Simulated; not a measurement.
Output of an unnamed-code run (abridged):

```
WARN dft: RAYON_NUM_THREADS=1 ignored (pool sized by the plan → 1); use --threads N
Pseudopotentials: kind: paw
Pseudopotential: K, paw, valence charge 9
Pseudopotential: Zn, paw, valence charge 12
Pseudopotential: F, paw, valence charge 7
Crystal: 5 atoms, lattice volume = 67.030 Å³
Basis set: ecut = 420 eV, 1357 PW (Γ), exchange–correlation on 60×60×60 points (8 copies of the dense FFT grid, shifted against one another)
Bands: 26, of which v1, the nominal top of the filled ones, is band 21 counted from 1 (20 counted from 0)
Symmetry: 8 space group operations
Space group: P4mm (ITA 99), of the structure as read, at distance tolerance 4.1e-5 Å
k-points: 40 of 216 (time reversal used)
Initial density: superposition of atomic densities (neutral atoms: chi_scale 0, normalization atom), corrected by the library's trained network
Initial wavefunctions: pseudopotential atomic-orbital guess
Eigensolver: davidson
Functional: x = pbe(κ = 0.804, μ = 0.2195149727645171), c = pbe(β = 0.06672455060314922)
SCF iter   1: F=—  HF=-7286.270279 eV  |F-HF|=—  |Δ(HF+E_count)|=         —  Δρ=5.34e-4  dr2=9.99e-5  ethr=1.77e-3  ⟨swp⟩=6.7  Hψ=4990  notcnv=0
all-band conjugate gradients solve this SCF's bands
preconditioner: auto → Resta (q_TF=auto, 2.524 Å⁻¹)
SCF iter   2: F=—  HF=-7286.271073 eV  |F-HF|=—  |Δ(HF+E_count)|=   7.94e-4  Δρ=2.99e-4  dr2=4.38e-5  ethr=2.38e-7  ⟨swp⟩=2.6  Hψ=2521  notcnv=0  defer=31
SCF iter   3: F=—  HF=-7286.271211 eV  |F-HF|=—  |Δ(HF+E_count)|=   1.38e-4  Δρ=3.18e-4  dr2=3.88e-5  ethr=1.04e-7  ⟨swp⟩=2.0  Hψ=1960  notcnv=0  defer=31
SCF iter   4: F=—  HF=-7286.271201 eV  |F-HF|=—  |Δ(HF+E_count)|=   1.04e-5  Δρ=9.28e-5  dr2=4.02e-6  ethr=9.23e-8  ⟨swp⟩=2.0  Hψ=1479  notcnv=0  defer=31
SCF iter   5: F=—  HF=-7286.271202 eV  |F-HF|=—  |Δ(HF+E_count)|=   1.09e-6  Δρ=3.54e-5  dr2=6.22e-7  ethr=9.58e-9  ⟨swp⟩=2.0  Hψ=1789  notcnv=0  defer=31
SCF iter   6: F=—  HF=-7286.271201 eV  |F-HF|=—  |Δ(HF+E_count)|=   3.25e-7  Δρ=1.89e-5  dr2=1.18e-7  ethr=1.48e-9  ⟨swp⟩=2.0  Hψ=1560  notcnv=0  defer=31
SCF iter   7: F=-7286.271202 eV  HF=-7286.271202 eV  |F-HF|=2.95e-9  |Δ(HF+E_count)|=   1.41e-7  Δρ=5.08e-6  dr2=1.13e-8  ethr=2.38e-10  ⟨swp⟩=6.8  Hψ=3947  notcnv=0
SCF 1 converged in 7 iterations: F = -7286.271202 eV  dr2 = 1.13e-8
SCF converged after 7 iterations
Free energy (F): -7286.271202 eV
Harris-Foulkes:  -7286.271202 eV  (|F-HF|=2.95e-9)
Internal energy: -7286.271202 eV  (E = F + TS)
E sigma→0 (E₀):  -7286.271202 eV
Fermi energy:    6.016266 eV
--- Per-component energies (eV) ---
  E_band       = -153.050590
  E_kinetic    = 1006.589671
  E_local      = -4069.164233  (includes V_loc(G=0)·N_el)
  E_nonlocal   = 857.843662
  E_hartree    = 1607.390333
  E_xc         = -511.120846
  E_vxc        = -523.053583  (∫ρ·V_xc dr)
  E_paw        = -3220.877324  (= ΣΔE_a)
  E_vpaw       = -640.056603  (= ΣTr[D̂ρ^β])
  E_aug_tail   = 0.005930  (compensation charges beyond the density's cutoff)
  E_ewald      = -2956.938394
  E_smearing   = -0.000000  (= −TS)
  E_closure    = 0.000000  (closes the sum)
  Σ components = -7286.271202   (vs F -7286.271202, Δ=0.00e0)
--- Forces (eV/Å), atoms counted from 1 ---
  atom   1  K     -0.00000000     0.00000000    -0.09179463
  atom   2  Zn     0.00000000     0.00000000     0.05109644
  atom   3  F      0.00000000     0.00000000     0.01461351
  atom   4  F      0.00000000     0.00000000     0.01461351
  atom   5  F     -0.00000000     0.00000000     0.01145954
  max |Σ_I F_I| component: 1.16e-5 eV/Å
--- Stress (GPa, compression-positive) ---
        3.779926       0.000000      -0.000000
        0.000000       3.779926       0.000000
       -0.000000       0.000000       3.773853
  P = ⅓ Tr σ = 3.7779 GPa (37.779 kbar)
  The stress holds the Pulay correction. Without it, at fixed plane waves, as pw.x and ABINIT print it: P = 3.1791 GPa
--- Band table (eV; the first three rows and the last of 40) ---
  k-point 0: bands = ["-22.9315", "-17.4127", "-16.7991", "-16.7977", "-6.4169", "-6.4169", "-6.4161", "0.0449", "0.0449", "0.0454", "0.6702", "0.6705", "0.6705", "0.9999", "1.0000", "2.1062", "2.1068", "2.1068", "2.3080", "2.3083", "2.3083", [...]
  k-point 1: bands = ["-22.9263", "-17.3809", "-16.8272", "-16.7974", "-6.4161", "-6.4062", "-6.4062", "-0.4711", "0.0571", "0.0571", "0.5879", "0.5879", "0.6713", "1.0001", "1.3025", "2.0531", "2.1367", "2.1367", "2.2843", "2.3230", "2.3230", [...]
  k-point 2: bands = ["-22.9158", "-17.3053", "-16.8980", "-16.7941", "-6.4160", "-6.3845", "-6.3845", "-1.1021", "0.1053", "0.1053", "0.4085", "0.4085", "0.6733", "1.0005", "1.3698", "1.9488", "2.1478", "2.1478", "2.3910", "2.3910", "2.4069", [...]
  k-point 39: bands = ["-22.8848", "-16.9459", "-16.9459", "-16.9436", "-6.5717", "-6.5708", "-6.5708", "-2.0558", "-1.1302", "-1.1296", "-0.1778", "-0.1776", "-0.1776", "2.2251", "2.2254", "2.2254", "2.6734", "2.6753", "2.6753", "4.0829", "4.0837", [...]
```

The structure:

```xyz
5
Lattice="4.0621 0.0000 0.0000 0.0000 4.0621 0.0000 0.0000 0.0000 4.0621" Properties=species:S:1:pos:R:3 pbc="T T T"
K      0.0000     0.0000     0.0500
Zn     2.0311     2.0311     2.0311
F      2.0311     0.0000     2.0311
F      0.0000     2.0311     2.0311
F      2.0311     2.0311     0.0000
```

Task: What input produced this log?

Result: Other spellings and defaults could give the same log, and not every line can be read from it. The input that was run (DFT, PBE, plane waves, default PAW files):

Unnamed-code input:
```yaml
crystal:
  lattice:
    - [4.062150, 0.000000, 0.000000]
    - [0.000000, 4.062150, 0.000000]
    - [0.000000, 0.000000, 4.062150]
  atoms:
    - { symbol: K, position: [0.000000, 0.000000, 0.012309] }
    - { symbol: Zn, position: [0.500000, 0.500000, 0.500000] }
    - { symbol: F, position: [0.500000, 0.000000, 0.500000] }
    - { symbol: F, position: [0.000000, 0.500000, 0.500000] }
    - { symbol: F, position: [0.500000, 0.500000, 0.000000] }
basis:
  ecutwfc: 420.0 eV
kpoints:
  mp_grid:
    grid: [6, 6, 6]
hamiltonian:
  xc: pbe
  pseudopotentials:
    kind: paw
scf:
  occupations:
    method: fermi_dirac
    width: 0.01 eV
output:
  forces: true
  eigenvalues: true
  stress: true
```

The starting cell has typed, rounded lattice constants, without a prior relaxation at this level. Its lattice was rescaled by up to half a per cent. One atom was moved a little off its site on purpose. With a pressure of about 4 GPa the cell is away from its equilibrium volume at this level. The unnamed code's pressure includes its estimate of the finite-basis (Pulay) stress. Without the estimate this run gives 3.18 GPa.

The unnamed code is a program for electronic structure.
